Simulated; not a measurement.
Consider N vacancy in Ta3N5 (Cmcm), charge state +3. The step: one N atom jumps into the vacancy from a nearby N site; the atom moves 1.90 Å along (0.00, -0.07, -0.17) of the unit cell; the moving atom starts with neighbours 2 Ta at 1.93, Ta at 2.46 Å and ends with 2 Ta at 1.93, Ta at 2.46 Å. A PBE band (plane-wave PAW, the Γ point alone, 96 host sites, 52 SCF runs with any check of the saddle's order, static, no finite-size correction) gives a forward barrier of 0.14 eV. The program found a first-order saddle point. The charge state is imposed; whether it is stable for some Fermi level was not computed. Forms of the defect that were not tried may lie lower.

Single points at the band's start and saddle point can refine it. Rough cost of one point, in units of the band's mean SCF on the same machine:

| Level | Cost of one point |
|---|---|
| PBE, a 2×2×2 k-point mesh shifted by half a step | about 8 |
| r2SCAN at 500 eV, the Γ point alone | about 2 |

Question: Which of these move the barrier by more than 0.1 eV, and how far does each move it?

Answer: PBE, a 2×2×2 k-point mesh shifted by half a step: +0.14 eV; r2SCAN at 500 eV, the Γ point alone: -0.06 eV. Each functional is compared with PBE at the same k-points.

The program is a quantum-chemistry and plane-wave code.
